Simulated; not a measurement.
The starting structures come from a database of crystals and need not be the phases stable at ambient conditions.

 Where the default PAW files enter, the runs use the earlier of the program's two default sets.

## Evanescent states of Na₂PdC₂ (P-3m1, not sure to be the ambient phase, 5 atoms a cell, 18.6 Å³ an atom, -2 GPa at this level) along the normal of (100)

Level of theory: PBEsol (plane waves, PAW).

No gap correction and no spin-orbit coupling; mid-gap values are interpolated between computed energies.

Energies count from the valence-band top; κ is the least over a 8×6 mesh across the current.

```csv
E (eV),κ (1/Å),where
0.03,0.137,off Γ
0.09,0.138,off Γ
0.15,0.139,off Γ
0.21,0.138,off Γ
0.27,___,off Γ
0.33,___,off Γ
0.39,___,off Γ
0.45,___,off Γ
0.51,___,off Γ
0.57,___,off Γ
0.63,___,off Γ
0.69,0.078,off Γ
0.75,0.057,off Γ
0.81,0.008,off Γ
```

Task: Fill in the missing entries.

Result: 
- 0.27, κ (1/Å): 0.136
- 0.33, κ (1/Å): 0.132
- 0.39, κ (1/Å): 0.128
- 0.45, κ (1/Å): 0.122
- 0.51, κ (1/Å): 0.114
- 0.57, κ (1/Å): 0.105
- 0.63, κ (1/Å): 0.093
